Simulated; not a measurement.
## A computed series for Be2C: response to strain

Consider Be₂C (space group Fm-3m, No. 225; a = 4.328 Å). Axes: x, y, z lie along the cube axes.

Strains are applied to the cell and any free atomic positions relax; under biaxial strain the out-of-plane vector relaxes too.

Calculations: PBE/PAW, no SOC.

```csv
"biaxial strain, plane normal [001], relaxed out of plane (%)",band gap (eV)
-3,0.94
-2.5,0.98
-2,1.02
-1.5,?
-1,1.10
-0.5,1.14
0,1.17
```

Task: Fit E_g = E₀ + Dε (ε in %) to the rows shown and predict the withheld row.

Result: Least squares on the printed values gives E₀ = 1.18 eV, D = 77.9 meV per % of strain (largest residual 0.01 eV); this predicts 1.06 eV, and the run gives 1.06 eV, in agreement.

Stability against distortions was not tested.
